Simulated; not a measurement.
Start of a relaxation of Bi2(Te,Se)3 alloy cell Bi6Se8Te (tetradymite start):

```yaml
crystal:
  lattice:
    - [12.62333, 0.00000, 0.00000]
    - [-6.31167, 10.93213, 0.00000]
    - [0.00000, -2.42936, 9.69630]
  atoms:
    - { symbol: Bi, position: [0.13333, 0.26667, 0.20000] }
    - { symbol: Bi, position: [0.13333, 0.60000, 0.20000] }
    - { symbol: Bi, position: [0.13333, 0.93333, 0.20000] }
    - { symbol: Bi, position: [0.46667, 0.26667, 0.20000] }
    - { symbol: Bi, position: [0.46667, 0.60000, 0.20000] }
    - { symbol: Bi, position: [0.46667, 0.93333, 0.20000] }
    - { symbol: Bi, position: [0.80000, 0.26667, 0.20000] }
    - { symbol: Bi, position: [0.80000, 0.60000, 0.20000] }
    - { symbol: Bi, position: [0.80000, 0.93333, 0.20000] }
    - { symbol: Bi, position: [0.20000, 0.40000, 0.80000] }
    - { symbol: Bi, position: [0.20000, 0.73333, 0.80000] }
    - { symbol: Bi, position: [0.20000, 0.06667, 0.80000] }
    - { symbol: Bi, position: [0.53333, 0.40000, 0.80000] }
    - { symbol: Bi, position: [0.53333, 0.73333, 0.80000] }
    - { symbol: Bi, position: [0.53333, 0.06667, 0.80000] }
    - { symbol: Bi, position: [0.86667, 0.40000, 0.80000] }
    - { symbol: Bi, position: [0.86667, 0.73333, 0.80000] }
    - { symbol: Bi, position: [0.86667, 0.06667, 0.80000] }
    - { symbol: Se, position: [0.00000, 0.00000, 0.00000] }
    - { symbol: Se, position: [0.00000, 0.33333, 0.00000] }
    - { symbol: Se, position: [0.00000, 0.66667, 0.00000] }
    - { symbol: Se, position: [0.33333, 0.00000, 0.00000] }
    - { symbol: Se, position: [0.33333, 0.33333, 0.00000] }
    - { symbol: Se, position: [0.33333, 0.66667, 0.00000] }
    - { symbol: Se, position: [0.66667, 0.00000, 0.00000] }
    - { symbol: Se, position: [0.66667, 0.33333, 0.00000] }
    - { symbol: Se, position: [0.66667, 0.66667, 0.00000] }
    - { symbol: Se, position: [0.07033, 0.14067, 0.63300] }
    - { symbol: Se, position: [0.07033, 0.47400, 0.63300] }
    - { symbol: Se, position: [0.07033, 0.80733, 0.63300] }
    - { symbol: Se, position: [0.40367, 0.14067, 0.63300] }
    - { symbol: Te, position: [0.40367, 0.47400, 0.63300] }
    - { symbol: Se, position: [0.40367, 0.80733, 0.63300] }
    - { symbol: Se, position: [0.73700, 0.14067, 0.63300] }
    - { symbol: Se, position: [0.73700, 0.47400, 0.63300] }
    - { symbol: Se, position: [0.73700, 0.80733, 0.63300] }
    - { symbol: Se, position: [0.26300, 0.52600, 0.36700] }
    - { symbol: Te, position: [0.26300, 0.85933, 0.36700] }
    - { symbol: Se, position: [0.26300, 0.19267, 0.36700] }
    - { symbol: Se, position: [0.59633, 0.52600, 0.36700] }
    - { symbol: Se, position: [0.59633, 0.85933, 0.36700] }
    - { symbol: Se, position: [0.59633, 0.19267, 0.36700] }
    - { symbol: Se, position: [0.92967, 0.52600, 0.36700] }
    - { symbol: Te, position: [0.92967, 0.85933, 0.36700] }
    - { symbol: Se, position: [0.92967, 0.19267, 0.36700] }
```

Method: PBE+D3(BJ) (plane waves to 420 eV, PAW). Scalar-relativistic, without spin–orbit coupling. Its k-point mesh 2×2×3, Fermi–Dirac width 0.01 eV.

Held fixed: nothing of the cell; free forces relaxed under 0.03 eV/Å.

**Question.** What does it relax into, and how much energy is released?

**Answer.** The energy falls by 0.803 eV, and the end has space group Cm, which the start had and the run cannot lower.

```yaml
crystal:
  lattice:
    - [12.50347, 0.00000, 0.00000]
    - [-6.25173, 10.82854, 0.00175]
    - [0.00000, -2.40479, 9.58432]
  atoms:
    - { symbol: Bi, position: [0.13204, 0.26568, 0.19838] }
    - { symbol: Bi, position: [0.12999, 0.59556, 0.19782] }
    - { symbol: Bi, position: [0.13412, 0.93491, 0.19433] }
    - { symbol: Bi, position: [0.46697, 0.26568, 0.19838] }
    - { symbol: Bi, position: [0.46700, 0.60067, 0.20038] }
    - { symbol: Bi, position: [0.47072, 0.93567, 0.19871] }
    - { symbol: Bi, position: [0.80000, 0.26667, 0.20160] }
    - { symbol: Bi, position: [0.79890, 0.59556, 0.19782] }
    - { symbol: Bi, position: [0.79828, 0.93567, 0.19871] }
    - { symbol: Bi, position: [0.19681, 0.39976, 0.80232] }
    - { symbol: Bi, position: [0.20050, 0.73221, 0.80108] }
    - { symbol: Bi, position: [0.20074, 0.06814, 0.80096] }
    - { symbol: Bi, position: [0.53628, 0.39976, 0.80232] }
    - { symbol: Bi, position: [0.53514, 0.73694, 0.80373] }
    - { symbol: Bi, position: [0.53427, 0.06686, 0.79779] }
    - { symbol: Bi, position: [0.86622, 0.39910, 0.79761] }
    - { symbol: Bi, position: [0.86505, 0.73221, 0.80108] }
    - { symbol: Bi, position: [0.86593, 0.06686, 0.79779] }
    - { symbol: Se, position: [0.99816, 0.00045, 0.99706] }
    - { symbol: Se, position: [0.99593, 0.32968, 0.99934] }
    - { symbol: Se, position: [0.99954, 0.66576, 0.99886] }
    - { symbol: Se, position: [0.33562, 0.00045, 0.99706] }
    - { symbol: Se, position: [0.33362, 0.33390, 0.99983] }
    - { symbol: Se, position: [0.33343, 0.66695, 0.00169] }
    - { symbol: Se, position: [0.66888, 0.00443, 0.99746] }
    - { symbol: Se, position: [0.66708, 0.32968, 0.99934] }
    - { symbol: Se, position: [0.66686, 0.66695, 0.00169] }
    - { symbol: Se, position: [0.07226, 0.14378, 0.63691] }
    - { symbol: Se, position: [0.07032, 0.47454, 0.63558] }
    - { symbol: Se, position: [0.07022, 0.80710, 0.63935] }
    - { symbol: Se, position: [0.40486, 0.14378, 0.63691] }
    - { symbol: Te, position: [0.40183, 0.47033, 0.61539] }
    - { symbol: Se, position: [0.40477, 0.80685, 0.63716] }
    - { symbol: Se, position: [0.73756, 0.14178, 0.63269] }
    - { symbol: Se, position: [0.73756, 0.47454, 0.63558] }
    - { symbol: Se, position: [0.73541, 0.80685, 0.63716] }
    - { symbol: Se, position: [0.26070, 0.52408, 0.36203] }
    - { symbol: Te, position: [0.26551, 0.86352, 0.38424] }
    - { symbol: Se, position: [0.26194, 0.19055, 0.36044] }
    - { symbol: Se, position: [0.59671, 0.52408, 0.36203] }
    - { symbol: Se, position: [0.59646, 0.85959, 0.36382] }
    - { symbol: Se, position: [0.59573, 0.19240, 0.36455] }
    - { symbol: Se, position: [0.92876, 0.52418, 0.36429] }
    - { symbol: Te, position: [0.93134, 0.86352, 0.38424] }
    - { symbol: Se, position: [0.93000, 0.19240, 0.36455] }
```
